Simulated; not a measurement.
The parent structure is Mg2Sn (space group Fm-3m, No. 225; relaxed with 0.1 eV smearing).

```
CELL_PARAMETERS angstrom
      0.00000     3.40879     3.40879
      3.40879     0.00000     3.40879
      3.40879     3.40879     0.00000
ATOMIC_POSITIONS crystal
  Sn 0.00000 0.00000 0.00000
  Mg 0.25000 0.25000 0.25000
  Mg 0.75000 0.75000 0.75000
```

Cartesian axes are those of the cell as printed.

All numbers come from DFT with PBE, PAW potentials and a 420 eV plane-wave cutoff, no spin-orbit coupling, earlier PAW set.

Perturbation: the cell is stretched by 1.58 % along x with no lateral relaxation, atoms relaxed at fixed cell.

Q: Predict the stress tensor and what it implies for the stiffness.

A: Stress of the strained cell less that of the base (GPa, compression positive):
```
   -1.1     0.0     0.0
    0.0    -0.4     0.0
    0.0     0.0    -0.4
```

Then −Δσ_ii/ε with ε = 0.0158 gives secant stiffness values (nonlinear terms included at this strain): C11 ≈ 67 GPa, C12 ≈ 24 GPa and C13 ≈ 24 GPa.

No phonon test of stability was made.
